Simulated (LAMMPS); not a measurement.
System: a symmetric tilt boundary about [1-10] in Ni (fcc), boundary plane (554) of one grain on (-5-54) of the other.

All values are model results, not measurements: classical force field (static), pair style eam, the elements' _smf7.eam files (smf7), run in LAMMPS.

The boundary energy (lowest found) comes out as 0.780 J/m², the excess volume is 0.26 Å and the Σ is 33. The rotation about the axis is 121.0 ° and the disorientation (full cubic symmetry) comes out as 58.99 °. The largest excess energy of an atom is 0.21 eV and the lattice constant at 0 K is 3.520 Å. The cost is around 70 core-seconds (rough).

Potential: the _smf7.eam files of the LAMMPS distribution; the Cu file's header cites Foiles, Phys Rev B 32, 7685 (1985).
